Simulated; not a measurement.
Base system: BaAg₂GeS₄ (space group I-42m, No. 121; a = 6.846 Å, c = 8.279 Å). Axes: x, y, z lie along a, b, c of the conventional cell.

Computed with Kohn–Sham DFT with the PBE functional, run with PAW and 420 eV plane waves, without spin-orbit coupling.

The change: an isotropic linear strain of −3.00 %; the atoms relax in the strained cell.

Predict the stress tensor and what it implies for the stiffness.

Stress of the strained cell less that of the base (GPa, compression positive):
```
   6.33    0.00    0.00
   0.00    6.33    0.00
   0.00    0.00    4.28
```

Then B = −ΔP/(ΔV/V₀) with ΔV/V₀ = -0.0873 gives secant stiffness values (nonlinear terms included at this strain): B (at held cell shape, above the free-shape value) ≈ 65 GPa.

As a check, the harmonic strain energy −½ V₀ Δσ:ε is 38 meV/atom; the computed energy rise is 34 meV/atom.

Whether these cells are dynamically stable was not tested.
